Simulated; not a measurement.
The parent structure is CuRhO2 (space group R-3m, No. 166; a = 3.071 Å, c = 16.915 Å (hexagonal axes)). Axes: x lies along a and z along c of the hexagonal cell.

The values are results of PBEsol (PAW, spin-orbit coupling left out), not measurements.

Modification: tensor shear ε_xy = +0.84 % (engineering shear γ = 0.0168), atoms relaxed at fixed cell.

**Question.** Predict the stress tensor and what it implies for the stiffness.

**Answer.** Stress of the strained cell less that of the base (GPa, compression positive):
```
   0.00   -1.03    0.12
  -1.03   -0.01    0.00
   0.12    0.00    0.01
```

Then −Δσ/γ with γ = 2ε = 0.0168 gives relaxed-ion elastic constants: C66 ≈ 61 GPa.

No phonon test of stability was made. No Hubbard U is applied. The final runs are not spin-polarised.
